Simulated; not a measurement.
The complex W vacancy + Mg on the W site in bcc W (the W site; W 2.76 Å away) and its isolated parts, neutral cells.

Method: PBE, PAW (plane waves to 420 eV). Set-up: 54-site cell; 4×4×4 shifted k-points; no spin–orbit coupling; energies good to tenths of an eV; the relaxation kept the symmetry of the starting site.

```
defect                        charge  E_f, elements as references (eV)
----------------------------  ------  --------------------------------
W vacancy                          0                              3.11
Mg on the W site                   0                              1.04
W vacancy + Mg on the W site       0                              4.09
```

Binding energy, the parts less the complex: 3.11 + 1.04 − (4.09) = 0.06 eV, within the error of this cell, so no clear binding.
